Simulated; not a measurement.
A periodic model of amorphous Al$_{28}$O$_{42}$H:

```
CELL_PARAMETERS angstrom
      9.16418     0.00000     0.00000
      0.00000     9.16418     0.00000
      0.00000     0.00000     9.16418
ATOMIC_POSITIONS crystal
  Al 0.41630 0.14380 0.60407
  Al 0.56715 0.67460 0.46863
  Al 0.14106 0.63866 0.61470
  Al 0.36288 0.46060 0.72336
  Al 0.01658 0.79296 0.12405
  Al 0.90476 0.69847 0.36933
  Al 0.68625 0.90133 0.09694
  Al 0.50108 0.37284 0.03318
  Al 0.57779 0.65069 0.82515
  Al 0.83058 0.54057 0.00964
  Al 0.80295 0.84428 0.81958
  Al 0.35069 0.79939 0.21158
  Al 0.22483 0.17759 0.99094
  Al 0.05714 0.98520 0.85414
  Al 0.80938 0.50291 0.63054
  Al 0.46170 0.12324 0.26107
  Al 0.34166 0.47367 0.29447
  Al 0.04104 0.35418 0.18543
  Al 0.65814 0.96230 0.42669
  Al 0.89130 0.14061 0.58893
  Al 0.15537 0.31158 0.50212
  Al 0.39635 0.82500 0.66146
  Al 0.45110 0.95353 0.92158
  Al 0.94128 0.10251 0.23433
  Al 0.21198 0.56768 0.98621
  Al 0.16364 0.96285 0.43246
  Al 0.60144 0.32705 0.48219
  Al 0.03747 0.34419 0.82898
  O  0.12311 0.17625 0.16438
  O  0.87044 0.28204 0.23261
  O  0.99302 0.08134 0.42366
  O  0.88348 0.94248 0.14314
  O  0.20893 0.82446 0.58494
  O  0.69136 0.40678 0.07705
  O  0.64258 0.03631 0.23960
  O  0.66893 0.96490 0.91030
  O  0.50633 0.47504 0.86803
  O  0.48952 0.86391 0.09928
  O  0.47427 0.33105 0.31227
  O  0.24525 0.32799 0.85262
  O  0.02658 0.28279 0.63983
  O  0.43337 0.77491 0.84793
  O  0.24726 0.13930 0.51317
  O  0.04476 0.45555 0.01993
  O  0.73111 0.69553 0.70328
  O  0.91664 0.98142 0.70940
  O  0.23939 0.47554 0.56293
  O  0.96188 0.60403 0.53552
  O  0.72983 0.77978 0.37737
  O  0.46650 0.32430 0.62849
  O  0.34321 0.47391 0.09895
  O  0.20277 0.72583 0.10146
  O  0.41492 0.65062 0.32827
  O  0.51449 0.85937 0.51031
  O  0.76623 0.29131 0.58307
  O  0.42845 0.01424 0.73424
  O  0.19632 0.59672 0.79757
  O  0.54734 0.12775 0.46089
  O  0.42705 0.18422 0.06039
  O  0.23986 0.99191 0.93353
  O  0.98034 0.81630 0.92015
  O  0.87400 0.46618 0.81784
  O  0.31539 0.97289 0.29767
  O  0.71474 0.69812 0.97668
  O  0.02551 0.16776 0.90916
  O  0.91047 0.62952 0.18157
  O  0.45870 0.62636 0.63599
  O  0.67477 0.51205 0.47506
  O  0.05941 0.81707 0.33084
  O  0.15659 0.40936 0.32681
  H  0.74975 0.34236 0.15099
```

Methods: PBE, scalar-relativistic without spin-orbit coupling; r2SCAN, scalar-relativistic without spin-orbit coupling; HSE06, scalar-relativistic without spin-orbit coupling. Neutral PBE cell, which sets geometry, pressure and energy: sampling: a 2×2×2 Γ-centred mesh; Fermi-Dirac width 0.02 eV; collinear spin, started from a total moment of 1 μB. The usual formal charges leave 1 electrons over, so the level spacing at the Fermi energy parts defect or band states and needn't be the band gap. In the spin-polarised cell the level spacing at the Fermi energy can part levels of unlike spin. Exact exchange is cut at the faces of this 9 Å cell, which leaves hybrid gaps a finite-size error.

Preparation: random packing, a CHGNet melt and quench, and a DFT relaxation. O atoms were pushed apart during the dynamics, to hinder bonds among them. The hot cell started wider than the set density and was brought back towards it in steps. It is the lowest in DFT energy of 2 quenches. It is a model cell: composition and starting density were chosen by hand, and all elements were melted together. No dispersion term was used. The simulated quench is rapid and tends to freeze in more defects than a deposited or slowly cooled glass has. Values belong to this one cell and scatter from quench to quench. The volume was held where the preparation left it. Cycles of charging lowered its energy after that relaxation.

Task: Give the pressure, the energy against reference phases and the spacing of the highest filled and lowest empty levels.

Result: 
* **Pressure on a 2×2×2 Γ-centred mesh**: 1.5 kbar
* **Largest force and stress component on that mesh (the relaxation ran on the zone centre alone)**: 0.30 eV/Å and 2.6 GPa
* **Energy relative to corundum + H2 gas (lowest mix at this level among the phases computed, not always the ambient ones)**: 0.225 eV/atom
* **Level spacing at the Fermi energy on a 2×2×2 Γ-centred mesh (PBE)**: 0.55 eV
* **Level spacing at the Fermi energy at the zone centre (PBE)**: 0.93 eV
* **Level spacing at the Fermi energy at the zone centre (r2SCAN)**: 1.38 eV
* **Level spacing at the Fermi energy at the zone centre (HSE06)**: 1.86 eV
* **Distance between the nearest levels spread over more than a fifth of the atoms or a third of the atoms of their main element (six at least) (PBE, zone centre)**: 3.49 eV
* **Net moment**: 1.00 μB

Task: At PBE and the zone centre, how localised are the states just below and above the Fermi level (participation number: the atoms over which a state spreads)?

Result: The highest filled state is spread over 7.4 atoms' worth, largest on Al19, with weights by element (charge in smoothed Voronoi cells) Al 0.56, O 0.44, H 0.00. The lowest empty state is spread over 32.9 atoms' worth, largest on Al19, with weights by element (charge in smoothed Voronoi cells) O 0.52, Al 0.48, H 0.01.

At PBE the levels at the filled edge of the gap are localised (band-tail or defect states), and the nearest spread-out levels lie 3.5 eV apart at the zone centre.

Neighbours within Al-Al 2.66 Å, Al-O 2.28 Å, Al-H 1.82 Å, O-O 1.58 Å, O-H 1.16 Å, H-H 0.90 Å count as bonded. Two cations that share two anions don't count as bonded, nor two that share one unless they lie closer than Al-Al 2.59 Å.

Added carriers, by PBE, scalar-relativistic without spin-orbit coupling on the zone centre alone. Charged cells keep the cell fixed and stand in a uniform background, with no image correction, at a width of 0.01 eV; where the count is odd the moment is locked at 1 μB, unless the neutral cell bore moments. Each starts from the undistorted neutral geometry alone. PBE's self-interaction favours spread-out carriers, so it can miss traps that a hybrid finds.

Task: What happens at PBE when the cell takes an extra electron and the atoms relax?

Result: Relaxation lowers the charged cell by 0.31 eV. The largest moves are Al20 0.20 Å, O31 0.19 Å, Al19 0.15 Å, Al21 0.13 Å. No bond crosses its cut-off with a change of over 0.15 Å (metal-metal contacts aside). Made neutral again at that geometry, the cell lies +0.68 eV from the neutral start.

Task: What happens at PBE when the cell takes a hole and the atoms relax?

Result: Relaxation lowers the charged cell by 1.21 eV. The largest moves are O58 0.70 Å, Al16 0.28 Å, O39 0.25 Å, O55 0.25 Å. Bonds broken: Al16-O58. Made neutral again at that geometry, the cell lies +0.24 eV from the neutral start.
